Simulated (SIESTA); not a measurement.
**Short convergence ladders for Ge (R-3m, 2 atoms in the cell)**

```
Ge
1.0
    0.00000     2.84314     2.84314
    2.84314     0.00000     2.84314
    2.84314     2.84314     0.00000
Ge
2
Direct
  0.00508   0.00508   0.00508
  0.25000   0.25000   0.25000
```

Base method: GGA PBE, numerical atomic orbitals DZP, PseudoDojo PBE standard norm-conserving potentials (rewritten from UPF to PSML) in SIESTA 5.4.2.

Base settings: XC.functional = GGA; XC.authors = PBE; potentials = PseudoDojo PBE standard; PAO.BasisSize = DZP; PAO.EnergyShift = 0.01 Ry; MeshCutoff = 400 Ry; kgrid.MonkhorstPack = 3 3 3; OccupationFunction = FD; ElectronicTemperature = 116.05 K; MaxSCFIterations = 150.

**The real-space grid cutoff**

The second cell is the first with its lattice scaled by 0.98.

The k-point mesh stays at the base's, so the ladder's end is converged at best in this setting alone.

The real-space grid is chosen anew for each cell, so at the same MeshCutoff the compressed cell can get fewer grid points than the first. The cutoffs used are those of the first cell.

Only quantities that move along the ladder and can be compared are tabulated.

```tsv
MeshCutoff	free energy less the last step's (meV/atom)	energy of the compressed cell less the first (meV/atom)	pressure (GPa)	largest difference of a force vector from the last step's (eV/Å)
180 Ry (231 Ry used)	-52.46	78.27	7.57	0.008
280 Ry (332 Ry used)	-17.72	75.14	7.15	0.003
340 Ry (410 Ry used)	-9.15	66.57	6.97	0.003
600 Ry (641 Ry used)	-1.90	72.87	6.85	0.001
800 Ry (923 Ry used)	0.00	73.38	6.91	0.000
```

Coarsest MeshCutoff that holds the energy of the compressed cell less the first within 2 meV/atom of the last step, with all finer ones: 600 Ry (641 Ry used); the step before is off by 6.8 meV/atom. That dip at 340 Ry comes from the compressed cell falling on a coarser grid than the first, not from a smooth trend: the base's 400 Ry gives 74.20 meV/atom.

Coarsest MeshCutoff that holds the forces within 0.005 eV/Å of the last step, with all finer ones: 280 Ry (332 Ry used); the step before is off by 0.008 eV/Å.

Coarsest MeshCutoff that holds the pressure within 0.2 GPa of the last step, with all finer ones: 340 Ry (410 Ry used); the step before is off by 0.24 GPa.

**The setting basis size**

Level: DFT, GGA PBE, numerical atomic orbitals TZDP, PseudoDojo PBE standard norm-conserving potentials (rewritten from UPF to PSML).

Moved along: PAO.BasisSize.

The second cell is the first with its lattice scaled by 0.98.

The mesh stays at the base's, so the ladder's end is converged at best in this setting alone.

The sets are ordered by size and need not be nested.

Only quantities that move along the ladder and can be compared are tabulated.

| basis (functions) | energy of the compressed cell less the first (meV/atom) | pressure (GPa) | largest difference of a force vector from the last step's (eV/Å) |
|---|---|---|---|
| SZ (18) | 101.77 | 10.49 | 0.116 |
| DZ (26) | 60.53 | 5.03 | 0.014 |
| SZP (28) | 88.22 | 9.03 | 0.017 |
| DZP (36) | 74.20 | 6.97 | 0.056 |
| TZP (44) | 75.33 | 6.41 | 0.046 |
| TZDP (54) | 81.70 | 7.00 | 0.000 |

Coarsest basis (functions) that holds the pressure within 1 GPa: not settled: the last two steps still differ by 0.59 GPa, over half the tolerance, so the ladder does not show it.

Coarsest basis (functions) that holds the forces within 0.02 eV/Å: not settled: the last two steps still differ by 0.046 eV/Å, over half the tolerance, so the ladder does not show it.

Coarsest basis (functions) that holds the energy of the compressed cell less the first within 2 meV/atom: not settled: the last two steps still differ by 6.4 meV/atom, over half the tolerance, so the ladder does not show it.

On the base run: the starting cell has typed, rounded lattice constants, without a prior relaxation at this level. Its lattice was rescaled by up to half a per cent. One atom was moved a little off its site on purpose. Values carry the incompleteness of an atom-centred basis. In the base run, with a pressure of about 7 GPa the cell is away from its equilibrium volume at this level. Without a gap this mesh is coarse (it stands for a supercell whose shortest vector is 12 Å).
